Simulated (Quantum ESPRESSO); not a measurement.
**A self-consistent single point of TiWC2 (R-3m, 4 atoms in the cell) with Quantum ESPRESSO**

Method: LDA (PW92), PseudoDojo standard norm-conserving (LDA) pseudopotentials (plane waves; Quantum ESPRESSO).

Input:

```fortran
&control
  calculation = 'scf'
  prefix = 'scf'
  outdir = './tmp/'
  pseudo_dir = './'
  tprnfor = .true.
  tstress = .true.
/
&system
  ibrav = 0
  nat = 4
  ntyp = 3
  ecutwfc = 85
  occupations = 'smearing'
  smearing = 'gauss'
  degauss = 0.0036749
/
&electrons
  conv_thr = 1.0d-9
/
ATOMIC_SPECIES
Ti    47.8670  Ti.upf
W    183.8400  W.upf
C     12.0110  C.upf
ATOMIC_POSITIONS crystal
Ti    0.500000000    0.500000000    0.500000000
W     0.000000000    0.000000000    0.000000000
C     0.249369000    0.249369000    0.249369000
C     0.750631000    0.750631000    0.750631000
K_POINTS automatic
8 8 8  0 0 0
CELL_PARAMETERS bohr
   2.912401022     1.681475514     9.595551160
  -2.912401022     1.681475514     9.595551160
   0.000000000    -3.362951027     9.595551160
```

Output (repeated stretches shortened):

```
     Message from routine setup:
     using ibrav=0 with symmetry is DISCOURAGED, use correct ibrav instead
     G-vector sticks info
     --------------------
     sticks:   dense  smooth     PW     G-vecs:    dense   smooth      PW
     Sum        1541    1541    479                29889    29889    5281

     bravais-lattice index     =            0
     lattice parameter (alat)  =      10.1678  a.u.
     unit-cell volume          =     281.9440 (a.u.)^3
     number of atoms/cell      =            4
     number of atomic types    =            3
     number of electrons       =        34.00
     number of Kohn-Sham states=           21
     kinetic-energy cutoff     =      85.0000  Ry
     charge density cutoff     =     340.0000  Ry
     scf convergence threshold =      1.0E-09
     mixing beta               =       0.7000
     number of iterations used =            8  plain     mixing
     Exchange-correlation= SLA  PW   NOGX NOGC
                           (   1   4   0   0   0   0   0)

     crystal axes: (cart. coord. in units of alat)
               a(1) = (   0.286434   0.165373   0.943720 )
               a(2) = (  -0.286434   0.165373   0.943720 )
               a(3) = (   0.000000  -0.330745   0.943720 )

     reciprocal axes: (cart. coord. in units 2 pi/alat)
               b(1) = (  1.745603  1.007825  0.353212 )
               b(2) = ( -1.745603  1.007825  0.353212 )
               b(3) = (  0.000000 -2.015649  0.353212 )

     ./Ti.upf
     Pseudo is Norm-conserving + core correction, Zval = 12.0
     Using radial grid of 1568 points,  6 beta functions with:

     ./W.upf
     Pseudo is Norm-conserving + core correction, Zval = 14.0
     Using radial grid of 1380 points,  8 beta functions with:

     ./C.upf
     Pseudo is Norm-conserving + core correction, Zval =  4.0
     Using radial grid of 1234 points,  4 beta functions with:

     atomic species   valence    mass     pseudopotential
     Ti               12.00    47.86700     Ti( 1.00)
     W                14.00   183.84000     W ( 1.00)
     C                 4.00    12.01100     C ( 1.00)

     12 Sym. Ops., with inversion, found

   Cartesian axes

     site n.     atom                  positions (alat units)
         1        Ti     tau(   1) = (   0.0000000   0.0000000   1.4155800  )
         2        W      tau(   2) = (   0.0000000   0.0000000   0.0000000  )
         3        C      tau(   3) = (   0.0000000   0.0000000   0.7060036  )
         4        C      tau(   4) = (   0.0000000   0.0000000   2.1251565  )

     number of k points=    65  Gaussian smearing, width (Ry)=  0.0037
                       cart. coord. in units 2pi/alat
        k(    1) = (   0.0000000   0.0000000   0.0000000), wk =   0.0039062
        k(    2) = (   0.0000000  -0.2519562   0.0441515), wk =   0.0234375
        k(    3) = (   0.0000000  -0.5039123   0.0883030), wk =   0.0234375
   [... 62 lines left out ...]

     Dense  grid:    29889 G-vectors     FFT dimensions: (  60,  60,  60)

     Initial potential from superposition of free atoms

     starting charge      33.9982, renormalised to      34.0000

     Self-consistent Calculation

     iteration #  1     ecut=    85.00 Ry     beta= 0.70
     Davidson diagonalization with overlap
     ethr =  1.00E-02,  avg # of iterations =  2.0

     total energy              =    -294.01814244 Ry
     estimated scf accuracy    <       1.41426102 Ry

     iteration #  2     ecut=    85.00 Ry     beta= 0.70
     Davidson diagonalization with overlap
     ethr =  4.16E-03,  avg # of iterations =  5.8

     total energy              =    -293.84626258 Ry
     estimated scf accuracy    <       5.45904974 Ry

     iteration #  3     ecut=    85.00 Ry     beta= 0.70
     Davidson diagonalization with overlap
     ethr =  4.16E-03,  avg # of iterations =  4.1

     total energy              =    -294.51053590 Ry
     estimated scf accuracy    <       3.30128589 Ry

   [... 13 blocks of this kind left out ...]

     iteration # 17     ecut=    85.00 Ry     beta= 0.70
     Davidson diagonalization with overlap
     ethr =  5.06E-11,  avg # of iterations =  2.1

     total energy              =    -294.81972171 Ry
     estimated scf accuracy    <          7.0E-09 Ry

     iteration # 18     ecut=    85.00 Ry     beta= 0.70
     Davidson diagonalization with overlap
     ethr =  2.07E-11,  avg # of iterations =  5.1

     End of self-consistent calculation

          k = 0.0000 0.0000 0.0000 (  3743 PWs)   bands (ev):

   -57.0531 -38.8872 -21.2472 -21.0972 -21.0972 -15.5780 -15.2737 -15.2737
     3.7347   7.8968   9.9716  12.8922  12.8922  16.6825  16.6825  16.7533
    18.0364  18.1232  18.1232  18.2884  18.2884

          k = 0.0000-0.2520 0.0442 (  3735 PWs)   bands (ev):

   -57.0492 -38.8804 -21.2343 -21.1675 -21.1134 -15.5704 -15.3284 -15.2859
     4.1058   7.6344  10.3885  12.9467  13.1007  15.4653  16.0481  16.0809
    16.7838  17.9389  18.7800  19.5266  19.5445

   [... 63 blocks of this kind left out ...]

     the Fermi energy is    18.0016 ev

!    total energy              =    -294.81972171 Ry
     estimated scf accuracy    <          9.8E-10 Ry
     smearing contrib. (-TS)   =      -0.00014624 Ry
     internal energy E=F+TS    =    -294.81957547 Ry

     The total energy is F=E-TS. E is the sum of the following terms:
     one-electron contribution =     -43.24721682 Ry
     hartree contribution      =      40.40621560 Ry
     xc contribution           =     -58.74737965 Ry
     ewald contribution        =    -233.23119459 Ry

     convergence has been achieved in  18 iterations

     Forces acting on atoms (cartesian axes, Ry/au):

     atom    1 type  1   force =     0.00000000   -0.00000000   -0.00000000
     atom    2 type  2   force =     0.00000000    0.00000000    0.00000000
     atom    3 type  3   force =     0.00000000    0.00000000    0.01000735
     atom    4 type  3   force =     0.00000000    0.00000000   -0.01000735

     Total force =     0.014153     Total SCF correction =     0.000006

          total   stress  (Ry/bohr**3)                   (kbar)     P=     -189.15
  -0.00126983   0.00000000  -0.00000000         -186.80        0.00       -0.00
  -0.00000000  -0.00126983   0.00000000           -0.00     -186.80        0.00
  -0.00000000   0.00000000  -0.00131789           -0.00        0.00     -193.87

   JOB DONE.
```

The run converged in 18 iterations.

The starting cell comes from a database of computed structures (which also holds hypothetical and non-ambient phases and stackings), without a prior relaxation at this level. Its lattice was rescaled by a random factor within 2.5 % of one. Spin polarisation is off. With a pressure of about -19 GPa the cell is away from its equilibrium volume at this level.

Cost on one core of a shared machine: roughly 4 min.
